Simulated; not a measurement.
OH on the 1x1 (10-10) surface of wurtzite GaN (cut with top plane Ga + N), one in a 2x1 cell, started at the site 'top N'

Host crystal: wurtzite GaN, with a band gap (PBE, scalar-relativistic without spin-orbit coupling).

Calculation: r2SCAN, at the PBE geometry (plane waves to 500 eV, PAW).

Set-up: 34 atoms, 9.3 Å thick at the start under the adsorbate (thin: gaps and levels are the slab's own); mesh 3x4x1; 0.01 eV smearing; dipole correction on; single point; no symmetry held, on the structure that PBE left; spin-polarised, ending with about 1.0 μB a cell; orders that need a larger cell were not tried, no spin-orbit, no U, no dispersion correction. The program's check for a lower electronic state was not made. It is one chosen start, not shown to be the lowest state of the adsorbate.

- adsorption energy against H2O(g) − ½ H2(g) at the same level: 2.17 eV
- change of the step from the bottom to the top vacuum level, against the clean slab: 0.090 eV
- height of the binding atom over the mean of the host atoms within 0.3 Å of the top one: 1.264 Å
- magnetic moment of the cell: 1.00 μB
- nearest host atoms of the binding atom: N at 1.49 Å, Ga at 2.74 Å, Ga at 2.79 Å
- note: in the relaxation the adsorbate left its starting site by 0.6 Å

A negative adsorption energy means that the adsorbate is more stable on the surface than in its reference.
